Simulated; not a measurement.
## SiC (zinc blende, 3C), cut as [111] wire, round, 0.82 nm across, 3 periods a cell, H-ended

Method: PBE, support functions at accuracy medium on the grid of 420 eV (PAW).

Basis: localised support functions (accuracy medium) on a full density matrix. k-points: zone centre alone; occupations: fixed; spin polarisation not allowed. Scalar-relativistic, no spin-orbit coupling.

 The period along the axis is held at the bulk value.

Levels round the gap, from the highest filled one. The participation number counts the atoms that a level spreads over, the last column its weight on the ending.

| level | E (eV) | participation number | weight |
|---|---|---|---|
| filled, level 266 | -0.51 | 114 | 0.23 |
| filled, level 267 | -0.47 | 66 | 0.23 |
| filled, level 268 | -0.46 | 65 | 0.23 |
| filled, level 269 | -0.46 | 65 | 0.23 |
| filled, level 270 | -0.46 | 66 | 0.23 |
| filled, level 271 | -0.40 | 96 | 0.19 |
| filled, level 272 | -0.40 | 96 | 0.19 |
| filled, level 273 | 0.00 | 68 | 0.09 |
| empty, level 274 | 3.23 | 147 | 0.28 |
| empty, level 275 | 3.50 | 132 | 0.24 |
| empty, level 276 | 3.50 | 131 | 0.23 |
| empty, level 277 | 3.79 | 114 | 0.33 |
| empty, level 278 | 3.79 | 114 | 0.33 |
| empty, level 279 | 3.88 | 105 | 0.27 |
| empty, level 280 | 3.88 | 105 | 0.27 |
| empty, level 281 | 3.89 | 104 | 0.26 |
